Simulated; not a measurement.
TlInTe2: carrier doping

Consider TlInTe2 (space group I4/mcm, No. 140; a = 8.4029 Å, c = 7.1326 Å).

Carriers are added at fixed cell with a uniform background; the Fermi–Dirac width is that of 300 K.

Method: PBEsol, no spin-orbit coupling.

Notes on the quantities. Fermi level from band edge: Fermi level relative to the doped band's edge (positive inside the band; to 0.05 eV).

```json
[
 {"case": "undoped", "Fermi level from band edge": "–", "largest internal atomic displacement": "–", "gap between the host's bands": "0.27 eV"},
 {"case": "electrons 2.0×10^21 cm⁻³", "Fermi level from band edge": "+0.45 eV", "largest internal atomic displacement": "0.032 Å", "gap between the host's bands": "0.20 eV"},
 {"case": "electrons 3.0×10^21 cm⁻³", "Fermi level from band edge": "+0.55 eV", "largest internal atomic displacement": "0.047 Å", "gap between the host's bands": "0.16 eV"},
 {"case": "electrons 7.0×10^21 cm⁻³", "Fermi level from band edge": "…", "largest internal atomic displacement": "0.121 Å", "gap between the host's bands": "…"},
 {"case": "holes 2.0×10^21 cm⁻³", "Fermi level from band edge": "+0.70 eV", "largest internal atomic displacement": "–", "gap between the host's bands": "0.31 eV"},
 {"case": "holes 3.0×10^21 cm⁻³", "Fermi level from band edge": "+0.75 eV", "largest internal atomic displacement": "0.015 Å", "gap between the host's bands": "0.32 eV"},
 {"case": "holes 7.0×10^21 cm⁻³", "Fermi level from band edge": "+0.95 eV", "largest internal atomic displacement": "0.036 Å", "gap between the host's bands": "0.33 eV"}
]
```

Task: Complete the table.

Result: 
- electrons 7.0×10^21 cm⁻³, Fermi level from band edge: +0.85 eV
- electrons 7.0×10^21 cm⁻³, gap between the host's bands: zero

Carriers are added with a uniform compensating background; total energy and stress of such cells depend on the potential's zero and are not compared; many-body gap narrowing is missing at this level. With Te and Tl present, leaving out spin-orbit coupling can change the band edges. No phonon test of stability was made. The final runs are not spin-polarised. Gaps under 0.05 eV, about twice the width of the smearing, are given as zero. A zero or small gap of TlInTe2 can be the functional's error rather than a property of the material.
